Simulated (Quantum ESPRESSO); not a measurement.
Output of a Quantum ESPRESSO run (abridged):

```
     Message from routine setup:
     using ibrav=0 with symmetry is DISCOURAGED, use correct ibrav instead
     G-vector sticks info
     --------------------
     sticks:   dense  smooth     PW     G-vecs:    dense   smooth      PW
     Sum        1285    1285    379                30923    30923    5029

     bravais-lattice index     =            0
     lattice parameter (alat)  =       7.4647  a.u.
     unit-cell volume          =     294.1192 (a.u.)^3
     number of atoms/cell      =            2
     number of atomic types    =            2
     number of electrons       =        16.00
     number of Kohn-Sham states=           12
     kinetic-energy cutoff     =      85.0000  Ry
     charge density cutoff     =     340.0000  Ry
     scf convergence threshold =      1.0E-09
     mixing beta               =       0.7000
     number of iterations used =            8  plain     mixing
     Exchange-correlation= PBESOL
                           (   1   4  10   8   0   0   0)

     crystal axes: (cart. coord. in units of alat)
               a(1) = (   0.000000   0.707107   0.707107 )
               a(2) = (   0.707107   0.000000   0.707107 )
               a(3) = (   0.707107   0.707107   0.000000 )

     reciprocal axes: (cart. coord. in units 2 pi/alat)
               b(1) = ( -0.707107  0.707107  0.707107 )
               b(2) = (  0.707107 -0.707107  0.707107 )
               b(3) = (  0.707107  0.707107 -0.707107 )

     ./Ba.upf
     Pseudo is Norm-conserving + core correction, Zval = 10.0
     Using radial grid of 1938 points,  8 beta functions with:

     ./O.upf
     Pseudo is Norm-conserving + core correction, Zval =  6.0
     Using radial grid of  936 points,  5 beta functions with:

     atomic species   valence    mass     pseudopotential
     Ba               10.00   137.32700     Ba( 1.00)
     O                 6.00    15.99900     O ( 1.00)

     48 Sym. Ops., with inversion, found

   Cartesian axes

     site n.     atom                  positions (alat units)
         1        Ba     tau(   1) = (   0.0000000   0.0000000   0.0000000  )
         2        O      tau(   2) = (   0.7071068   0.7071068   0.7071068  )

     number of k points=    60
                       cart. coord. in units 2pi/alat
        k(    1) = (   0.0441942   0.0441942   0.0441942), wk =   0.0078125
        k(    2) = (   0.1325825   0.1325825  -0.0441942), wk =   0.0234375
        k(    3) = (   0.2209709   0.2209709  -0.1325825), wk =   0.0234375
   [... 57 lines left out ...]

     Dense  grid:    30923 G-vectors     FFT dimensions: (  45,  45,  45)

     Initial potential from superposition of free atoms

     starting charge      15.9847, renormalised to      16.0000

     Self-consistent Calculation

     iteration #  1     ecut=    85.00 Ry     beta= 0.70
     Davidson diagonalization with overlap
     ethr =  1.00E-02,  avg # of iterations =  6.3

     total energy              =     -88.83047007 Ry
     estimated scf accuracy    <       0.67065444 Ry

     iteration #  2     ecut=    85.00 Ry     beta= 0.70
     Davidson diagonalization with overlap
     ethr =  4.19E-03,  avg # of iterations =  3.2

     total energy              =     -88.54421008 Ry
     estimated scf accuracy    <       3.58883799 Ry

     iteration #  3     ecut=    85.00 Ry     beta= 0.70
     Davidson diagonalization with overlap
     ethr =  4.19E-03,  avg # of iterations =  2.7

     total energy              =     -89.19505099 Ry
     estimated scf accuracy    <       0.04114830 Ry

   [... 10 blocks of this kind left out ...]

     iteration # 14     ecut=    85.00 Ry     beta= 0.70
     Davidson diagonalization with overlap
     ethr =  1.14E-10,  avg # of iterations =  2.9

     total energy              =     -89.19180711 Ry
     estimated scf accuracy    <          3.5E-09 Ry

     iteration # 15     ecut=    85.00 Ry     beta= 0.70
     Davidson diagonalization with overlap
     ethr =  2.20E-11,  avg # of iterations =  1.9

     End of self-consistent calculation

          k = 0.0442 0.0442 0.0442 (  3846 PWs)   bands (ev):

   -17.6361  -6.7180  -2.1865  -2.1814  -2.1814   7.6527   7.6966   7.6966
    11.6219  12.7684  12.9149  12.9149

          k = 0.1326 0.1326-0.0442 (  3856 PWs)   bands (ev):

   -17.5938  -6.8406  -2.2716  -2.2037  -2.1777   7.2262   7.4045   7.6667
    12.3325  12.4923  13.1360  13.4802

   [... 58 blocks of this kind left out ...]

     highest occupied, lowest unoccupied level (ev):     8.0701   10.2660

!    total energy              =     -89.19180711 Ry
     estimated scf accuracy    <          4.0E-10 Ry

     The total energy is the sum of the following terms:
     one-electron contribution =     -10.91527887 Ry
     hartree contribution      =      14.57989667 Ry
     xc contribution           =     -21.40323672 Ry
     ewald contribution        =     -71.45318819 Ry

     convergence has been achieved in  15 iterations

     Forces acting on atoms (cartesian axes, Ry/au):

     atom    1 type  1   force =     0.00000000    0.00000000    0.00000000
     atom    2 type  2   force =    -0.00000000    0.00000000   -0.00000000

     Total force =     0.000000     Total SCF correction =     0.000000

          total   stress  (Ry/bohr**3)                   (kbar)     P=      -37.60
  -0.00025563   0.00000000   0.00000000          -37.60        0.00        0.00
   0.00000000  -0.00025563   0.00000000            0.00      -37.60        0.00
   0.00000000   0.00000000  -0.00025563            0.00        0.00      -37.60

   JOB DONE.
```

**Question.** Reconstruct the input of this run.

**Answer.** Other spellings and defaults could give the same log, and not every line can be read from it. The input that was run (DFT, PBEsol, plane waves, PseudoDojo standard norm-conserving (PBESOL) pseudopotentials):

```fortran
&control
  calculation = 'scf'
  prefix = 'pwscf'
  outdir = './work'
  pseudo_dir = './'
  tprnfor = .true.
  tstress = .true.
/
&system
  ibrav = 0
  nat = 2
  ntyp = 2
  ecutwfc = 85
  occupations = 'fixed'
  nbnd = 12
/
&electrons
  conv_thr = 1.0d-9
/
ATOMIC_SPECIES
Ba   137.3270  Ba.upf
O     15.9990  O.upf
ATOMIC_POSITIONS angstrom
Ba    0.0000000000    0.0000000000    0.0000000000
O     2.7931800000    2.7931800000    2.7931800000
K_POINTS automatic
8 8 8  1 1 1
CELL_PARAMETERS angstrom
   0.0000000000     2.7931800000     2.7931800000
   2.7931800000     0.0000000000     2.7931800000
   2.7931800000     2.7931800000     0.0000000000
```

The starting cell comes from a database of computed structures (which also holds hypothetical and non-ambient phases and stackings), without a prior relaxation at this level. Its lattice was rescaled by a random factor within 2.5 % of one. With a pressure of about -4 GPa the cell is away from its equilibrium volume at this level. The shifted mesh does not hold Γ, so a gap read on it misses any band edge there.
